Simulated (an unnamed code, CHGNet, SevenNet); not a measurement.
**YOF (P4/nmm, No. 129, 6 atoms in the cell; start mp-10219): properties by level of theory**

```tsv
level (code)	equilibrium lattice constant a (Å)	lattice parameter c (Å)
CHGNet 0.3.0	3.873	5.522
SevenNet-l3i5	3.876	5.518
PBEsol (unnamed code)	[?]	[?]
```

Some entries are withheld; supply them.


- PBEsol (unnamed code), equilibrium lattice constant a (Å): 3.811
- PBEsol (unnamed code), lattice parameter c (Å): 5.422

Caveats: the relaxation could not lower the start's symmetry, so the cell can be a saddle point above a distorted one (CHGNet 0.3.0, SevenNet-l3i5, PBEsol). The unnamed code's density-functional and Hartree–Fock values are scalar-relativistic unless marked +SOC, with PAW data made under PBE.

The computed numbers hold no vibrational or temperature effects.

A start named mp-… is a Materials Project structure, which need not be a measured phase.
